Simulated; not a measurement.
A user runs the unnamed code on Bi2Se3 (Pnma, 20 atoms in the cell) and asks whether the run is sound. The aim is a self-consistent single point with DFT, PBEsol, plane waves, default PAW files made with PBE.

Input as run:

Unnamed-code input:
```yaml
# Bi2Se3
crystal:
  lattice:
    - [12.424525, 0.000000, 0.000000]
    - [0.000000, 4.217422, 0.000000]
    - [0.000000, 0.000000, 12.361752]
  atoms:
    - { symbol: Bi, position_ang: [12.059617, 1.054356, 2.150698] }
    - { symbol: Bi, position_ang: [5.847354, 1.054356, 4.030178] }
    - { symbol: Bi, position_ang: [0.364908, 3.163067, 10.211054] }
    - { symbol: Bi, position_ang: [6.577171, 3.163067, 8.331574] }
    - { symbol: Bi, position_ang: [8.068362, 1.054356, 11.916358] }
    - { symbol: Bi, position_ang: [1.856100, 1.054356, 6.626270] }
    - { symbol: Bi, position_ang: [4.356163, 3.163067, 0.445394] }
    - { symbol: Bi, position_ang: [10.568425, 3.163067, 5.735482] }
    - { symbol: Se, position_ang: [3.630446, 1.054356, 2.371108] }
    - { symbol: Se, position_ang: [9.842709, 1.054356, 3.809768] }
    - { symbol: Se, position_ang: [8.794079, 3.163067, 9.990644] }
    - { symbol: Se, position_ang: [2.581816, 3.163067, 8.551984] }
    - { symbol: Se, position_ang: [5.596006, 1.054356, 10.841257] }
    - { symbol: Se, position_ang: [11.808269, 1.054356, 7.701371] }
    - { symbol: Se, position_ang: [6.828519, 3.163067, 1.520495] }
    - { symbol: Se, position_ang: [0.616256, 3.163067, 4.660381] }
    - { symbol: Se, position_ang: [7.760358, 1.054356, 6.936179] }
    - { symbol: Se, position_ang: [1.548096, 1.054356, 11.606449] }
    - { symbol: Se, position_ang: [4.664167, 3.163067, 5.425573] }
    - { symbol: Se, position_ang: [10.876429, 3.163067, 0.755303] }
basis:
  ecutwfc: 65.0
kpoints:
  mp_grid: { grid: [1, 3, 1] }
hamiltonian:
  xc: pbesol
  pseudopotentials: { kind: paw }
scf:
  occupations: { method: fermi_dirac, width: 0.1 }
output:
  forces: true
  eigenvalues: true
  stress: true
```

The program printed (abridged):

```
WARN basis.ecutwfc = 65 eV is below the records' recommended cutoff, and the density's cutoff is lower with it unless basis.ecutrho_ratio is high enough to …
Pseudopotentials: kind: paw
Pseudopotential: Bi, paw, valence charge 15
Pseudopotential: Se, paw, valence charge 16
Crystal: 20 atoms, lattice volume = 647.749 Å³
Basis set: ecut = 65 eV, 761 PW (Γ), exchange–correlation on 72×24×72 points (8 copies of the dense FFT grid, shifted against one another)
Bands: 188, of which v1, the nominal top of the filled ones, is band 156 counted from 1 (155 counted from 0)
Symmetry: 8 space group operations
Space group: Pnma (ITA 62), of the structure as read, at distance tolerance 8.7e-5 Å
k-points: 2 of 3
PAW frozen core: Bi, regenerated for the run's functional, and the local potential with it
PAW frozen core: Se, regenerated for the run's functional, and the local potential with it
Initial density: superposition of atomic densities (neutral atoms: chi_scale 0, normalization atom), corrected by the library's trained network
Initial wavefunctions: pseudopotential atomic-orbital guess
Eigensolver: davidson
Functional: x = pbesol(κ = 0.804, μ = 0.12345679012345678), c = pbesol(β = 0.046)
SCF iter   1: F=—  HF=-156363.477078 eV  |F-HF|=—  |Δ(HF+E_count)|=         —  Δρ=1.10e0  dr2=7.01e3  ethr=1.77e-3  ⟨swp⟩=7.5  Hψ=1718  notcnv=0
all-band conjugate gradients solve this SCF's bands
preconditioner: auto → LDOS
SCF iter   2: F=—  HF=-151451.611382 eV  |F-HF|=—  |Δ(HF+E_count)|=    4.91e3  Δρ=2.66e-1  dr2=5.47e2  ethr=1.77e-3  ⟨swp⟩=9.0  Hψ=2319  notcnv=0  defer=4
   [... lines left out ...]
SCF iter  14: F=—  HF=-150912.931376 eV  |F-HF|=—  |Δ(HF+E_count)|=   8.30e-6  Δρ=1.88e-5  dr2=5.58e-6  ethr=6.80e-9  ⟨swp⟩=2.0  Hψ=503  notcnv=0  defer=6
SCF iter  15: F=—  HF=-150912.931375 eV  |F-HF|=—  |Δ(HF+E_count)|=   4.62e-7  Δρ=4.29e-6  dr2=2.38e-7  ethr=1.79e-9  ⟨swp⟩=1.0  Hψ=370  notcnv=0  defer=6
SCF iter  16: F=-150912.931375 eV  HF=-150912.931375 eV  |F-HF|=2.43e-8  |Δ(HF+E_count)|=   2.73e-8  Δρ=1.65e-6  dr2=3.28e-8  ethr=3.21e-11  ⟨swp⟩=15.0  Hψ=1278  notcnv=0
SCF 1 converged in 16 iterations: F = -150912.931375 eV  dr2 = 3.28e-8
Free energy (F): -150912.931375 eV
Internal energy: -150911.843614 eV  (E = F + TS)
E sigma→0 (E₀):  -150912.387494 eV
Entropy (-TS):   -1.087761 eV (-54.388 meV/atom)
Fermi energy:    9.172734 eV
--- Forces (eV/Å), atoms counted from 1 ---
  atom   1  Bi     0.11745668     0.00000000    -3.00366864
  atom   2  Bi     0.11745668     0.00000000     3.00366864
  atom   3  Bi    -0.11745668     0.00000000     3.00366864
  atom   4  Bi    -0.11745668     0.00000000    -3.00366864
  atom   5  Bi     5.56636634    -0.00000000    -2.68700518
  atom   6  Bi     5.56636634     0.00000000     2.68700518
  atom   7  Bi    -5.56636634    -0.00000000     2.68700518
   [... lines left out ...]
  atom  20  Se    17.40603293    -0.00000000   -14.37791643
--- Stress (GPa, compression-positive) ---
       -7.307532       0.000000       0.000000
        0.000000    -134.345723       0.000000
        0.000000       0.000000      14.086434
  P = ⅓ Tr σ = -42.5223 GPa (-425.223 kbar)
  The stress holds the Pulay correction. Without it, at fixed plane waves, as pw.x and ABINIT print it: P = -5113.6131 GPa
```

Is anything amiss in this input, and did it matter?

The run is not sound. The fault is a basis or grid far too coarse for these potentials. Far below the cutoff that the potentials were made for, the basis cannot represent the orbitals near the nuclei, and energies, forces and above all the stress go wrong. To fix it, restore the cutoff that the potentials need and check convergence. The run converged in 16 iterations without an error; against the sound input the free energy goes up by 606 eV/atom, the pressure goes from -3.49 to -42.52 GPa and the largest force goes from 0.430 to 42.40 eV/Å. At a fixed set of plane waves, without the program's Pulay estimate, the pressure is -5113.61 GPa against -3.51 GPa.

The sound input it was made from differs as follows (other fixes are possible):
```diff
-  ecutwfc: 65.0
+  ecutwfc: 420.0 eV
-  occupations: { method: fermi_dirac, width: 0.1 }
+  occupations: { method: fermi_dirac, width: 0.1 eV }
```

With that input, the run converged in 8 iterations: free energy E − TS (on the zero of these files) -163032.3668 eV; pressure -3.49 GPa; largest force (vector length) 0.430 eV/Å (DFT, PBEsol, plane waves, default PAW files made with PBE).

On the sound input: the starting cell was generated: these elements placed on a structure prototype, without a prior relaxation; it need not be a known phase or ordering of this composition. Spin-orbit coupling is off. With a pressure of about -3 GPa the cell is away from its equilibrium volume at this level. The unnamed code's pressure includes its estimate of the finite-basis (Pulay) stress. A gap is left out here, as mesh or smearing make it unsure.
